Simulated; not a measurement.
Take CsPbBr3 in the cubic perovskite structure (space group Pm-3m, No. 221) as the base.

```yaml
crystal:
  lattice:
    - [6.00278, 0.00000, 0.00000]
    - [0.00000, 6.00278, 0.00000]
    - [0.00000, 0.00000, 6.00278]
  atoms:
    - { symbol: Cs, position: [0.00000, 0.00000, 0.00000] }
    - { symbol: Pb, position: [0.50000, 0.50000, 0.50000] }
    - { symbol: Br, position: [0.50000, 0.00000, 0.50000] }
    - { symbol: Br, position: [0.00000, 0.50000, 0.50000] }
    - { symbol: Br, position: [0.50000, 0.50000, 0.00000] }
```

Cartesian axes are those of the cell as printed.

All numbers come from plane-wave PAW DFT at the PBE level (unnamed code 420 eV), scalar-relativistic without spin-orbit coupling.

The change: every lattice vector is shortened by 1.20 %; the atoms relax in the strained cell.

Problem. Predict the stress tensor and what it implies for the stiffness.

Solution. Stress of the strained cell less that of the base (GPa, compression positive):
```
   0.73    0.00    0.00
   0.00    0.73    0.00
   0.00    0.00    0.73
```

Then B = −ΔP/(ΔV/V₀) with ΔV/V₀ = -0.0356 gives secant stiffness values (nonlinear terms included at this strain): B ≈ 21 GPa.

Whether these cells are dynamically stable was not tested. Many cubic perovskites are stable only at high temperature; tilts and polar distortions were not tested. This is not the structure that CsPbBr3 has at room temperature and ambient pressure.
